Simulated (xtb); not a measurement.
xtb 6.7.1, GFN2-xTB: Mg(Br)(acac) (CC1=CC(C)=[O]->[Mg]([Br])[O]1), 16 atoms. The geometry is a generated start, not checked to be a minimum at this level.

| Item | Value |
|---|---|
| run flags | --grad |
| method | GFN2-xTB |
| --acc | 1 (default) |
| --etemp (K) | 300 (default) |
| basis functions | 55 |
| valence electrons | 48 |

```xyz
16

Mg    -0.4013     2.4418     0.3408
Br    -0.8363     4.6864     0.6354
C      0.5261    -0.3826    -2.5391
C      0.1950     0.2161    -1.1967
C      0.1071    -0.6204    -0.0853
C     -0.1913    -0.1826     1.2033
C     -0.2578    -1.1887     2.3231
O     -0.4138     1.0234     1.5115
O      0.0139     1.4667    -1.1611
H      0.6781    -1.4549    -2.4801
H     -0.2840    -0.1655    -3.2342
H      1.4250     0.0932    -2.9300
H      0.2822    -1.6733    -0.2341
H     -1.2541    -1.1628     2.7637
H     -0.0372    -2.1942     1.9812
H      0.4484    -0.9026     3.1015
```

One run each on 1 thread. Values of broydamp tried: 0.02, 0.05, 0.1, 0.2, 0.4 (default), 0.6, 0.8, 1.

Problem. How does the count of SCC iterations change with broydamp, and where is it least?

Solution. Fewest SCC iterations: 0.2 with 16. The count rises to 30 at 0.02. All converge to one solution.

```tsv
broydamp	SCC iterations	end
0.02	30	same solution
0.05	25	same solution
0.1	21	same solution
0.2	16	same solution
0.4 (default)	18	same solution
0.6	19	same solution
0.8	21	same solution
1	21	same solution
```
